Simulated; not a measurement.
Take KCl in the rock salt structure (space group Fm-3m, No. 225; a = 6.2427 Å) as the base. Axes: x, y, z lie along the cube axes.

Method: plane-wave PAW DFT at the PBEsol level (unnamed code 420 eV), no spin-orbit coupling.

Base values:

- Band gap: 5.10 eV
- Valence-band top at Γ: 0.00, 0.00, 0.00 eV

It is then changed as follows: tensor shear ε_xy = +1.43 % (engineering shear γ = 0.0286); the atoms relax in the strained cell.

Q: What happens to the band gap, stress and valence-band top at Γ?

A: The band gap drops by 0.03 eV, from 5.10 eV to 5.07 eV; the stress (xx, yy, zz, yz, xz, xy; compression positive) comes out as (0.01, 0.01, 0.00, 0.00, 0.00, -0.18) GPa; the valence-band top at Γ (three highest levels, from the VBM) changes from 0.00, 0.00, 0.00 eV to 0.00, -0.03, -0.06 eV.

No phonon test of stability was made.
